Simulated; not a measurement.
The parent structure is ZrO₂ in the fluorite structure (space group Fm-3m, No. 225).

```xyz
3
Lattice="0.0000 2.5320 2.5320 2.5320 0.0000 2.5320 2.5320 2.5320 0.0000" Properties=species:S:1:pos:R:3 pbc="T T T"
Zr     0.0000     0.0000     0.0000
O      1.2660     1.2660     1.2660
O      3.7981     3.7981     3.7981
```

The other end (x = 1) is HfO2 in the fluorite structure (space group Fm-3m, No. 225): 10.69 Å³/atom, gap 3.69 eV; this end may not be an ambient phase.

Level of theory: PBEsol, PAW, cutoff 420 eV, no SOC.

Before the change:

- Volume per atom: 10.82 Å³

The change: a fraction x = 0.667 of the Zr sites is given to Hf, ordered in a cell of 9 atoms (starting symmetry P-3m1) and fully relaxed.

Starting cell:

```yaml
crystal:
  lattice:
    - [-2.52530, 0.00000, -2.52530]
    - [2.52530, -2.52530, 0.00000]
    - [-5.05059, -5.05059, 5.05059]
  atoms:
    - { symbol: Hf, position: [0.00000, 0.00000, 0.00000] }
    - { symbol: Zr, position: [0.33333, 0.66667, 0.66667] }
    - { symbol: Hf, position: [0.66667, 0.33333, 0.33333] }
    - { symbol: O, position: [0.33333, 0.66667, 0.91667] }
    - { symbol: O, position: [0.66667, 0.33333, 0.58333] }
    - { symbol: O, position: [0.00000, 0.00000, 0.25000] }
    - { symbol: O, position: [0.00000, 0.00000, 0.75000] }
    - { symbol: O, position: [0.33333, 0.66667, 0.41667] }
    - { symbol: O, position: [0.66667, 0.33333, 0.08333] }
```

**Question.** What does the calculation give for the gap character after the change?

**Answer.** The gap character (in this cell's own zone, which can be folded) amounts to indirect, M → Γ.

**Question.** Predict the new volume per atom.

**Answer.** The volume per atom shrinks by 0.087 Å³ to 10.74 Å³.

Each cell is one ordered arrangement of few atoms, which overstates ordering effects compared with a random alloy. With Hf present, leaving out spin-orbit coupling can change the band edges. Whether these cells are dynamically stable was not tested. This is not the structure that ZrO2 has at room temperature and ambient pressure. This is not the structure that HfO2 has at room temperature and ambient pressure. k-point labels follow each cell's own Brillouin zone.
